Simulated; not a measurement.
# SnTe (rock salt type) under epitaxial strain on (001)

In-plane vectors held, the normal and the atoms relaxed at PBE; strains carry about 0.1 % of mesh error. Materials are held in the type named, stable or not.

Values marked by level come from PBE (plane waves to 420 eV, PAW); r2SCAN (plane waves to 500 eV, PAW); PBE with spin-orbit coupling (plane waves to 420 eV, PAW); HSE06 (plane waves to 420 eV, PAW); HSE06 with spin-orbit coupling (plane waves to 420 eV, PAW). Geometries and values that name no level are of the first. Values not marked SOC have no spin–orbit coupling. HSE06 ran on meshes of its own (5×5×3, 4×4×3); its edges and gaps are taken over the mesh and over extra points off it, mostly where PBE has its edges.

```json
[
 {"in-plane lattice of": "GeTe", "strain a1 (%)": "-6.29", "strain a2 (%)": "-6.29", "strain along the normal (%)": "+0.25", "PBE gap (eV)": "0.00", "HSE06 gap (eV)": "–", "HSE06+SOC gap (eV)": "–"},
 {"in-plane lattice of": "SnTe -3 %", "strain a1 (%)": "-3.00", "strain a2 (%)": "-3.00", "strain along the normal (%)": "+0.12", "PBE gap (eV)": "0.00", "HSE06 gap (eV)": "–", "HSE06+SOC gap (eV)": "–"},
 {"in-plane lattice of": "PbSe", "strain a1 (%)": "-2.98", "strain a2 (%)": "-2.98", "strain along the normal (%)": "+0.11", "PBE gap (eV)": "0.00", "HSE06 gap (eV)": "–", "HSE06+SOC gap (eV)": "–"},
 {"in-plane lattice of": "BaS", "strain a1 (%)": "+0.29", "strain a2 (%)": "+0.29", "strain along the normal (%)": "-0.02", "PBE gap (eV)": "0.07", "HSE06 gap (eV)": "0.31", "HSE06+SOC gap (eV)": "–"},
 {"in-plane lattice of": "PbTe -2 %", "strain a1 (%)": "+0.44", "strain a2 (%)": "+0.44", "strain along the normal (%)": "-0.03", "PBE gap (eV)": "0.07", "HSE06 gap (eV)": "0.32", "HSE06+SOC gap (eV)": "0.12"},
 {"in-plane lattice of": "SnTe +1 %", "strain a1 (%)": "+1.00", "strain a2 (%)": "+1.00", "strain along the normal (%)": "-0.07", "PBE gap (eV)": "0.10", "HSE06 gap (eV)": "0.35", "HSE06+SOC gap (eV)": "0.15"},
 {"in-plane lattice of": "PbTe -1 %", "strain a1 (%)": "+1.46", "strain a2 (%)": "+1.46", "strain along the normal (%)": "-0.10", "PBE gap (eV)": "0.12", "HSE06 gap (eV)": "0.37", "HSE06+SOC gap (eV)": "0.18"},
 {"in-plane lattice of": "NaI", "strain a1 (%)": "+1.87", "strain a2 (%)": "+1.87", "strain along the normal (%)": "-0.12", "PBE gap (eV)": "0.13", "HSE06 gap (eV)": "0.39", "HSE06+SOC gap (eV)": "–"},
 {"in-plane lattice of": "SnTe +2 %", "strain a1 (%)": "+2.00", "strain a2 (%)": "+2.00", "strain along the normal (%)": "-0.13", "PBE gap (eV)": "0.14", "HSE06 gap (eV)": "0.39", "HSE06+SOC gap (eV)": "–"},
 {"in-plane lattice of": "PbTe", "strain a1 (%)": "+2.49", "strain a2 (%)": "+2.49", "strain along the normal (%)": "-0.17", "PBE gap (eV)": "0.15", "HSE06 gap (eV)": "0.41", "HSE06+SOC gap (eV)": "0.22"},
 {"in-plane lattice of": "BaSe", "strain a1 (%)": "+3.86", "strain a2 (%)": "+3.86", "strain along the normal (%)": "-0.33", "PBE gap (eV)": "0.18", "HSE06 gap (eV)": "–", "HSE06+SOC gap (eV)": "–"},
 {"in-plane lattice of": "PbTe +2 %", "strain a1 (%)": "+4.54", "strain a2 (%)": "+4.54", "strain along the normal (%)": "-0.39", "PBE gap (eV)": "0.18", "HSE06 gap (eV)": "0.46", "HSE06+SOC gap (eV)": "0.28"},
 {"in-plane lattice of": "PbTe +3 %", "strain a1 (%)": "+5.56", "strain a2 (%)": "+5.56", "strain along the normal (%)": "[?]", "PBE gap (eV)": "0.19", "HSE06 gap (eV)": "0.47", "HSE06+SOC gap (eV)": "0.30"}
]
```

Task: What belongs in the gaps?

Result: 
- PbTe +3 %, strain along the normal (%): -0.52
